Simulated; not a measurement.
A structure of (Ti,Zr)C alloy cell TiZr3C4 (rock salt start) off equilibrium:

```yaml
crystal:
  lattice:
    - [0.00000, 4.63227, 4.63227]
    - [4.63124, 0.00053, 4.63174]
    - [4.63124, 4.63174, 0.00053]
  atoms:
    - { symbol: Zr, position: [0.00000, 0.00000, 0.00000] }
    - { symbol: Ti, position: [0.00000, 0.00000, 0.50000] }
    - { symbol: Zr, position: [0.00000, 0.50000, 0.00000] }
    - { symbol: Zr, position: [0.00000, 0.50000, 0.50000] }
    - { symbol: Zr, position: [0.50000, 0.00000, 0.00000] }
    - { symbol: Ti, position: [0.50000, 0.00000, 0.50000] }
    - { symbol: Zr, position: [0.50000, 0.50000, 0.00000] }
    - { symbol: Zr, position: [0.50000, 0.50000, 0.50000] }
    - { symbol: C, position: [0.25000, 0.23771, 0.26229] }
    - { symbol: C, position: [0.25659, 0.24341, 0.74341] }
    - { symbol: C, position: [0.24341, 0.75659, 0.25659] }
    - { symbol: C, position: [0.25000, 0.76229, 0.73771] }
    - { symbol: C, position: [0.75000, 0.23771, 0.26229] }
    - { symbol: C, position: [0.75659, 0.24341, 0.74341] }
    - { symbol: C, position: [0.74341, 0.75659, 0.25659] }
    - { symbol: C, position: [0.75000, 0.76229, 0.73771] }
```

The numbers are results of PBE (plane waves to 420 eV, PAW), not measurements. Scalar-relativistic, without spin–orbit coupling; the runs are not spin-polarised. Its k-point mesh 5×5×5, Fermi–Dirac width 0.05 eV.

**Question.** What forces act on the atoms (eV/Å, in the order given), and what is the pressure?

**Answer.** 
```csv
atom,Fx,Fy,Fz
Zr1,0.000,0.000,0.000
Ti2,0.000,0.000,0.000
Zr3,0.000,0.000,0.000
Zr4,0.000,0.000,0.000
Zr5,0.000,0.000,0.000
Ti6,0.000,0.000,0.000
Zr7,0.000,0.000,0.000
Zr8,0.000,0.000,0.000
C9,0.000,-0.228,0.228
C10,0.258,0.000,0.000
C11,-0.258,0.000,0.000
C12,0.000,0.228,-0.228
C13,0.000,-0.228,0.228
C14,0.258,0.000,0.000
C15,-0.258,0.000,0.000
C16,0.000,0.228,-0.228
```

Pressure: -1.02 GPa.
